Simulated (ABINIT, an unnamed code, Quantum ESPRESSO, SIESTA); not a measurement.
## Code comparison for BaSnO3 (Pm-3m, 5 atoms in the cell)

Self-consistent single point.

```yaml
crystal:
  lattice:
    - [4.14223, 0.00000, 0.00000]
    - [0.00000, 4.14223, 0.00000]
    - [0.00000, 0.00000, 4.14223]
  atoms:
    - { symbol: Ba, position: [0.50000, 0.50000, 0.50000] }
    - { symbol: Sn, position: [0.00000, 0.00000, 0.00000] }
    - { symbol: O, position: [0.00000, 0.50000, 0.00000] }
    - { symbol: O, position: [0.50000, 0.00000, 0.00000] }
    - { symbol: O, position: [0.00000, 0.00000, 0.50000] }
```

Shared settings, as the unnamed code writes them: kpoints.mp_grid.grid = 3 3 3; scf.occupations.method = fermi_dirac; scf.occupations.width = 0.05 eV. Potentials and cutoffs stand in the table.

```csv
code,model,pressure (GPa),cutoff
SIESTA,"GGA PBE, numerical atomic orbitals DZP, PseudoDojo PBE standard norm-conserving potentials (rewritten from UPF to PSML)",6.11,grid 400 Ry
unnamed code,"PBE, PAW files",2.98,default
ABINIT,"PBE, norm-conserving pseudopotentials (PseudoDojo nc-sr-05 PBE standard)",3.03,42 Ha
Quantum ESPRESSO,"PBE, GBRV 1.5 ultrasoft (PBE) pseudopotentials",4.04,40 Ry
```

The spread over the programs that give each value: pressure within 3.13 GPa.

SIESTA uses small atom-centred bases, whose incompleteness enters pressures, forces and empty levels differently from a plane-wave cutoff. The unnamed code's pressure is given at a fixed set of plane waves, as the other plane-wave codes print theirs; with its correction for the finite basis it is 3.29 GPa (the shift of 0.31 GPa shows how far the cutoff is from converged). In the pressure, SIESTA (by 3.08) and Quantum ESPRESSO (by 1.01) lie more than 1 GPa from the median of the plane-wave programs.

This mesh misses zone-boundary points where a band edge of such crystals can lie, so no gaps are given.

On the base mesh (4 4 4) the same programs gave: the unnamed code pressure 3.11 GPa; Quantum ESPRESSO pressure 4.18 GPa; ABINIT pressure 3.16 GPa; SIESTA pressure 6.72 GPa.

The starting cell comes from a database of computed structures (which also holds hypothetical and non-ambient phases and stackings), without a prior relaxation at this level. Its lattice was rescaled by a random factor within 2.5 % of one.

Left out of this page: GPAW and FLEUR (not drawn, or without a comparable value); CP2K (on another mesh).

Keys are those of the unnamed code.
